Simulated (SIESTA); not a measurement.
## SIESTA run on LuInCo₄ (F-43m, 6 atoms in the cell): self-consistent single point

Method of the run: GGA PBEsol, numerical atomic orbitals TZP, PseudoDojo PBEsol standard norm-conserving potentials (rewritten from UPF to PSML) run with SIESTA.

Input as run:

```
# files in the folder: Lu.psml In.psml Co.psml (PseudoDojo PBEsol standard)
SystemName  LuInCo4
SystemLabel siesta

NumberOfAtoms                6
NumberOfSpecies              3
%block ChemicalSpeciesLabel
  1 71 Lu
  2 49 In
  3 27 Co
%endblock ChemicalSpeciesLabel
LatticeConstant              1.0 Ang
%block LatticeVectors
     0.000000000    3.506845000    3.506845000
     3.506845000    0.000000000    3.506845000
     3.506845000    3.506845000    0.000000000
%endblock LatticeVectors
AtomicCoordinatesFormat      Ang
%block AtomicCoordinatesAndAtomicSpecies
     5.260267500    5.260267500    5.260267500  1
     0.000000000    0.000000000    0.000000000  2
     4.385239536    2.628450464    4.385239536  3
     2.628450464    2.628450464    2.628450464  3
     2.628450464    4.385239536    4.385239536  3
     4.385239536    4.385239536    2.628450464  3
%endblock AtomicCoordinatesAndAtomicSpecies

XC.functional                GGA
XC.authors                   PBEsol
PAO.BasisSize                TZP
PAO.EnergyShift              0.01 Ry
MeshCutoff                   300 Ry
%block kgrid.MonkhorstPack
    5   0   0  0.0
    0   5   0  0.0
    0   0   5  0.0
%endblock kgrid.MonkhorstPack
OccupationFunction           MP
OccupationMPOrder            0
ElectronicTemperature        1578.21 K
Spin                         polarized
%block DM.InitSpin
  1 +0.00
  2 +0.00
  3 +3.00
  4 +3.00
  5 +3.00
  6 +3.00
%endblock DM.InitSpin

MaxSCFIterations             150
SCF.Mixer.Method             Pulay
SCF.Mixer.Weight             0.1
SCF.Mixer.History            8
SCF.DM.Tolerance             1.0E-05
Diag.ParallelOverK           true
WriteForces                  true
Charge.Mulliken              end
```

Output, abridged:

```
reinit: Reading from file input.fdf

reinit: System Name: LuInCo4
reinit: System Label: siesta

NOTE on units for spin output:
{S} is the spin magnetic moment, in units of the Bohr magneton,
assuming a g-factor for the electron spin of exactly 2.
The spin magnetic moment is then numerically equal to the charge inbalance,
in units of electrons, between the spin-up and -down channels.

coor:   Atomic-coordinates input format  =     Cartesian coordinates
coor:                                          (in Angstroms)

siesta: Atomic coordinates (Bohr) and species
siesta:      9.94046   9.94046   9.94046  1        1
siesta:      0.00000   0.00000   0.00000  2        2
siesta:      8.28690   4.96705   8.28690  3        3
siesta:      4.96705   4.96705   4.96705  3        4
siesta:      4.96705   8.28690   8.28690  3        5
siesta:      8.28690   8.28690   4.96705  3        6

siesta: System type = bulk

initatomlists: Number of atoms, orbitals, and projectors:      6   168   122

siesta: ******************** Simulation parameters ****************************
redata: Spin configuration                          = collinear
redata: Time-Reversal Symmetry                      = T
redata: Number of Atomic Species                    =        3
redata: Mesh Cutoff                                 =   300.0000 Ry
redata: Net charge of the system                    =     0.0000 |e|
redata: Min. number of SCF Iter                     =        0
redata: Max. number of SCF Iter                     =      150
redata: SCF convergence failure will abort job
redata: SCF mix quantity                            = Hamiltonian
redata: Mix DM or H after convergence               =   F
redata: Recompute H after scf cycle                 =   F
redata: Mix DM in first SCF step                    =   T
redata: No kicks to SCF
redata: DM Mixing Weight for Kicks                  =     0.5000
   [... lines left out ...]
diag: Used triangular part                          = Lower
diag: Absolute tolerance                            =  0.100E-15
diag: Orthogonalization factor                      =  0.100E-05
diag: Memory factor                                 =  1.0000

superc: Internal auxiliary supercell:     7 x     7 x     7  =     343
superc: Number of atoms, orbitals, and projectors:   2058  57624  41846

                        Single-point calculation

superc: Internal auxiliary supercell:     7 x     7 x     7  =     343
superc: Number of atoms, orbitals, and projectors:   2058  57624  41846

outcell: Unit cell vectors (Ang):
        0.000000    3.506845    3.506845
        3.506845    0.000000    3.506845
        3.506845    3.506845    0.000000

outcell: Cell vector modules (Ang)   :    4.959428    4.959428    4.959428
outcell: Cell angles (23,13,12) (deg):     60.0000     60.0000     60.0000
outcell: Cell volume (Ang**3)        :     86.2541
new_DM -- step:     1
Initializing Density Matrix...

Attempting to read DM from file... Failed...
DM filled with atomic data (user-defined):

InitMesh: MESH = 48 x 48 x 48 = 110592
InitMesh: Mesh cutoff (required, used) =   300.000   388.340 Ry

stepf: Methfessel-Paxton step function
       Using Hermite-Gauss polynomials of order  0
        iscf     Eharris(eV)        E_KS(eV)     FreeEng(eV)     dDmax    Ef(eV) dHmax(eV)
   scf:    1   -24995.819778   -25098.673347   -25098.702787  1.443948 -1.726969 22.155248
     spin moment: {S} , |S| = {        0.0        0.0    8.44907 }     8.44907
   scf:    2   -25150.077631   -25130.936182   -25130.991414  0.276366 -2.978741  9.224634
     spin moment: {S} , |S| = {        0.0        0.0    7.90366 }     7.90366
   scf:    3   -25140.239357   -25137.001144   -25137.065395  0.160461 -3.733135  6.561398
     spin moment: {S} , |S| = {        0.0        0.0    7.52222 }     7.52222
   scf:    4   -25139.683119   -25138.733744   -25138.817673  0.174368 -4.169306  2.203159
     spin moment: {S} , |S| = {        0.0        0.0    7.05370 }     7.05370
   scf:    5   -25138.807999   -25138.911792   -25138.997962  0.080535 -4.140050  1.892349
     spin moment: {S} , |S| = {        0.0        0.0    6.65077 }     6.65077
   scf:    6   -25139.148764   -25139.061693   -25139.150272  0.015258 -4.197181  0.637386
   [... lines left out ...]
   scf:   19   -25139.251257   -25139.251278   -25139.329059  0.000306 -4.236791  0.004592
     spin moment: {S} , |S| = {        0.0        0.0    4.57628 }     4.57628
   scf:   20   -25139.251301   -25139.251288   -25139.329075  0.000452 -4.237925  0.002403
     spin moment: {S} , |S| = {        0.0        0.0    4.57311 }     4.57311
   scf:   21   -25139.251288   -25139.251288   -25139.329075  0.000035 -4.238095  0.001891
     spin moment: {S} , |S| = {        0.0        0.0    4.57270 }     4.57270
   scf:   22   -25139.251291   -25139.251289   -25139.329079  0.000174 -4.238945  0.001117
     spin moment: {S} , |S| = {        0.0        0.0    4.56952 }     4.56952
   scf:   23   -25139.251292   -25139.251290   -25139.329079  0.000025 -4.239113  0.000671
     spin moment: {S} , |S| = {        0.0        0.0    4.56900 }     4.56900
   scf:   24   -25139.251291   -25139.251290   -25139.329079  0.000009 -4.239124  0.000690
     spin moment: {S} , |S| = {        0.0        0.0    4.56894 }     4.56894
SCF Convergence by DM+H criterion
max |DM_out - DM_in|         :     0.0000086674
max |H_out - H_in|      (eV) :     0.0006903277
SCF cycle converged after 24 iterations

Using DM_out to compute the final energy and forces

siesta: E_KS(eV) =           -25139.2513

siesta: E_KS - E_eggbox =    -25139.2513

siesta: Atomic forces (eV/Ang):
     1    0.000045    0.000045    0.000046
     2    0.000033    0.000032    0.000023
     3    0.012683   -0.012760    0.012686
     4   -0.012684   -0.012684   -0.012682
     5   -0.012760    0.012683    0.012686
     6    0.012682    0.012683   -0.012757
   Tot    0.000000    0.000000    0.000000
   Max    0.012760
   Res    0.010372    sqrt( Sum f_i^2 / 3N )
   Max    0.012760    constrained

Stress tensor Voigt[x,y,z,yz,xz,xy] (kbar):      107.87      107.87      107.87       -0.73       -0.73       -0.73
(Free)E + p*V (eV/cell)   -25145.1363
Target enthalpy (eV/cell)   -25139.3291

siesta: Program's energy decomposition (eV):
siesta: Ebs     =     -3160.107711
siesta: Eions   =     31864.812497
siesta: Ena     =      2362.879992
siesta: Ekin    =     12726.566044
siesta: Enl     =     -3950.061095
siesta: Eso     =         0.000000
siesta: Edftu   =         0.000000
siesta: DEna    =       155.489595
siesta: DUscf   =         3.622842
siesta: DUext   =         0.000000
siesta: Ex      =     -4325.165657
siesta: Ec      =      -247.770515
siesta: Exc     =     -4572.936172
siesta: Eharris =    -25139.251291
siesta: Etot    =    -25139.251290
siesta: FreeEng =    -25139.329079

siesta: Stress tensor (static) (eV/Ang**3):
siesta:     0.067327   -0.000457   -0.000457
siesta:    -0.000457    0.067327   -0.000457
siesta:    -0.000457   -0.000457    0.067327

siesta: Cell volume =         86.254092 Ang**3

siesta: Pressure (static):
siesta:                Solid            Molecule  Units
siesta:          -0.00073329         -0.00073892  Ry/Bohr**3
siesta:          -0.06732738         -0.06784455  eV/Ang**3
siesta:        -107.87035453       -108.69894846  kBar

mulliken: Atomic and Orbital Populations:

mulliken: Spin UP

Species: Lu
Atom  Qatom  Qorb
   [... lines left out ...]
              0.157   0.157   0.710   0.710   0.619   0.710   0.619  -0.076

             -0.076  -0.059  -0.076  -0.059   0.020   0.020  -0.016   0.020

             -0.016
   4  7.647   0.932   0.141  -0.283   0.337   1.000   1.000   1.000   0.157
              0.157   0.157   0.710   0.710   0.619   0.710   0.619  -0.076

             -0.076  -0.059  -0.076  -0.059   0.020   0.020  -0.016   0.020

             -0.016
   5  7.647   0.932   0.141  -0.283   0.337   1.000   1.000   1.000   0.157
              0.157   0.157   0.710   0.710   0.619   0.710   0.619  -0.076

             -0.076  -0.059  -0.076  -0.059   0.020   0.020  -0.016   0.020

             -0.016
   6  7.647   0.932   0.141  -0.283   0.337   1.000   1.000   1.000   0.157
              0.157   0.157   0.710   0.710   0.619   0.710   0.619  -0.076

             -0.076  -0.059  -0.076  -0.059   0.020   0.020  -0.016   0.020

             -0.016

mulliken: Qtot =       50.716

Mulliken Atomic Populations:
Atom #   charge [q] valence [e]      Sz [e]  Species
     1    -0.080388   25.080388   -0.327200  Lu
     2    -1.586465   14.586465   -0.263057  In
     3     0.416712   16.583288    1.289845  Co
     4     0.416727   16.583273    1.289672  Co
     5     0.416713   16.583287    1.289846  Co
     6     0.416701   16.583299    1.289838  Co
 Total     0.000000                4.568944
```

The run converged in 24 iterations.

The starting cell comes from a database of computed structures (which also holds hypothetical and non-ambient phases and stackings), without a prior relaxation at this level. The magnetic order is the one reached from the typed start; others were not searched systematically. Values carry the incompleteness of an atom-centred basis. With a pressure of about -11 GPa the cell is away from its equilibrium volume at this level.

Cost on one core of a shared machine: roughly 7 min.
